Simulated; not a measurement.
rock salt SrTe, (110) cell, strained to PbTe (held in plane at the lattice of PbTe): strain -2.24 and -2.25 % in plane, +1.57 % along the normal after relaxing.

```
CELL_PARAMETERS angstrom
      4.64529     0.00000     0.00000
      0.00000     6.56870     0.00000
      0.00000     0.00000     4.82630
ATOMIC_POSITIONS crystal
  Sr 0.00000 0.00000 0.00000
  Te 0.00000 0.50000 0.00000
  Sr 0.50000 0.50000 0.50000
  Te 0.50000 0.00000 0.50000
```

Methods: PBE (plane waves to 420 eV, PAW); r2SCAN (plane waves to 500 eV, PAW); PBE with spin-orbit coupling (plane waves to 420 eV, PAW); HSE06 (plane waves to 420 eV, PAW); HSE06 with spin-orbit coupling (plane waves to 420 eV, PAW). Geometries and values that name no level are of the first. Values not marked SOC have no spin–orbit coupling. Its k-point mesh 7×5×7, Fermi–Dirac width 0.01 eV. HSE06 ran on meshes of its own (4×3×4); its edges and gaps are taken over the mesh and over extra points off it, mostly where PBE has its edges.

All levels ran on one geometry.

```json
[
 {"level": "PBE", "mesh": "7×5×7", "gap (eV)": "1.62", "valence edge over the mean potential (eV)": "2.31", "conduction edge (eV)": "3.93"},
 {"level": "r2SCAN", "mesh": "7×5×7", "gap (eV)": "2.01", "valence edge over the mean potential (eV)": "2.09", "conduction edge (eV)": "4.10"},
 {"level": "HSE06", "mesh": "4×3×4", "gap (eV)": "(withheld)", "valence edge over the mean potential (eV)": "(withheld)", "conduction edge (eV)": "(withheld)"},
 {"level": "PBE+SOC", "mesh": "7×5×7", "gap (eV)": "1.36", "valence edge over the mean potential (eV)": "2.56", "conduction edge (eV)": "3.93"},
 {"level": "HSE06+SOC", "mesh": "4×3×4", "gap (eV)": "(withheld)", "valence edge over the mean potential (eV)": "(withheld)", "conduction edge (eV)": "(withheld)"}
]
```

Question: Some entries are withheld; supply them.

Answer: 
- HSE06, gap (eV): 2.33
- HSE06, valence edge over the mean potential (eV): 1.82
- HSE06, conduction edge (eV): 4.15
- HSE06+SOC, gap (eV): 2.06
- HSE06+SOC, valence edge over the mean potential (eV): 2.09
- HSE06+SOC, conduction edge (eV): 4.15
